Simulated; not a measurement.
**A computed series for ZnInGaO4: element substitutions**

Take ZnInGaO4 (space group R3m, No. 160; a = 3.356 Å, c = 26.111 Å (hexagonal axes)) as the base. This is an ordered model with Ga and Zn in separate layers; in the real compound (R-3m) they share one site at random.

Each row replaces one element on all its sites; cell and atoms are relaxed.

Calculations: Kohn–Sham DFT with the PBE functional, run with PAW and 420 eV plane waves, scalar-relativistic without spin-orbit coupling.

| case | band gap | lattice parameter a |
|---|---|---|
| base | 1.11 eV | 3.356 Å |
| Ga → B | 0.78 eV | 3.599 Å |
| Ga → Nb | zero | 3.430 Å |
| In → Te | zero | 3.544 Å |

Stability against distortions was not tested. As relaxed here, ZnInBO4, NbZnInO4 and ZnGaTeO4 are hypothetical phases, not in the database extracts checked. No Hubbard U is applied, and correlation can decide whether such a compound is a metal. All final runs are without spin polarisation. An odd electron count without spin: ZnGaTeO4. ZnInBO4 changed shape or symmetry markedly on relaxing and may have left the parent's structure type.
